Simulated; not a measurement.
AlN/Al0.5Ga0.5N wurtzite (0001) superlattice on AlN (the alloy is one fixed pattern in a 16-atom cell, repeated, and so ordered), 6 bilayers of AlN and 6 of the alloy per period, space group Cm.

AlN/Al0.5Ga0.5N wurtzite (0001) superlattice on AlN (the alloy is one fixed pattern in a 16-atom cell, repeated, and so ordered): a = b = 6.260 Å, c = 30.580 Å, α = β = 90.00°, γ = 120.00°

These are PBE (plane waves to 420 eV, PAW) values and carry that method's errors. Spin–orbit coupling is left out; PBE gaps are too small against experiment. Its k-point mesh 5×5×1, Fermi–Dirac width 0.01 eV.

Task: List the levels next to the gap at Γ of this cell's own (folded) zone, from the top of the valence band (the table ends after a fixed count of bands, which can cut a degenerate set).

Result: 
```json
[
 {"band": "v4", "E − E_v (eV)": "-0.188"},
 {"band": "v3", "E − E_v (eV)": "-0.178"},
 {"band": "v2", "E − E_v (eV)": "-0.014"},
 {"band": "v1", "E − E_v (eV)": "0.000"},
 {"band": "c1", "E − E_v (eV)": "3.019"},
 {"band": "c2", "E − E_v (eV)": "3.637"},
 {"band": "c3", "E − E_v (eV)": "3.911"},
 {"band": "c4", "E − E_v (eV)": "4.229"}
]
```
